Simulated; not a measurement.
SnS (Cmcm, No. 63, 4 atoms in the cell; start mp-559676; a measured phase of this formula has another space group): formation enthalpy by level of theory

No measured value is used here.

| level (code) | value (eV/atom) |
|---|---|
| LDA | -0.492 |
| PBE | (withheld) |
| PBEsol | -0.477 |
| PBE-D3(BJ) | -0.514 |
| PBE-D4 | -0.517 |

Some entries are withheld; supply them.


- PBE, value (eV/atom): -0.461

Density-functional levels without +SOC have no spin–orbit coupling, which shifts binding energies of heavy elements. LDA, PBE, PBEsol, PBE-D3(BJ), PBE-D4: the relaxation could not lower the start's symmetry, so the cell can be a saddle point above a distorted one. PBE-D4: a distance lies near a switch of the dispersion term, which can move the cell. Each level is taken at its own relaxed cell. The program's density-functional and Hartree–Fock values are scalar-relativistic unless marked +SOC, with PAW data made under PBE.

A start named mp-… is a Materials Project structure, which need not be a measured phase.
